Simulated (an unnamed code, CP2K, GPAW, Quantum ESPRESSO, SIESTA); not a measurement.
CsAu (Pm-3m, 2 atoms in the cell) computed with different codes at matched settings

Relaxation of cell and atoms.

```
CELL_PARAMETERS angstrom
      4.18306     0.00000     0.00000
      0.00000     4.18306     0.00000
      0.00000     0.00000     4.18306
ATOMIC_POSITIONS crystal
  Cs 0.00000 0.00000 0.00000
  Au 0.50000 0.50000 0.50000
```

Shared settings, as the unnamed code writes them: kpoints.mp_grid.grid = 6 6 6; scf.occupations.method = fermi_dirac; scf.occupations.width = 0.0037 Ry. Potentials and cutoffs stand in the table.

```csv
code,model,final volume (Å³/atom),gap on the mesh (eV),cutoff
CP2K,"PBEsol, GPW, DZVP-MOLOPT-SR-GTH basis, GTH-PBE potentials (GTH_POTENTIALS)",37.53,0.725,grid 500 Ry
GPAW,"PBEsol, GPAW PAW datasets PBEsol (made by gpaw-setup)",36.60,0.745,600 eV
Quantum ESPRESSO,"PBEsol, PseudoDojo standard norm-conserving (PBESOL) pseudopotentials",35.96,0.794,80 Ry
SIESTA,"GGA PBEsol, numerical atomic orbitals TZP, PseudoDojo PBEsol standard norm-conserving potentials (rewritten from UPF to PSML)",35.27,0.585,grid 350 Ry
unnamed code,"PBEsol, default PAW files made with PBE",36.07,0.789,30.9 Ry
```

Gaps are read on the mesh.

On the unnamed code's run: spin-orbit coupling is off.

The spread over the programs that give each value: final volume within 2.26 Å³/atom; gap on the mesh within 0.209 eV.

CP2K and SIESTA use small atom-centred bases, whose incompleteness enters pressures, forces and empty levels differently from a plane-wave cutoff. The programs treat the finite-basis stress differently while the cell relaxes: the unnamed code adds an estimate of it.

The starting cell comes from a database of computed structures (which also holds hypothetical and non-ambient phases and stackings), without a prior relaxation at this level. Its lattice was rescaled by a random factor within 2.5 % of one.

Keys are those of the unnamed code.
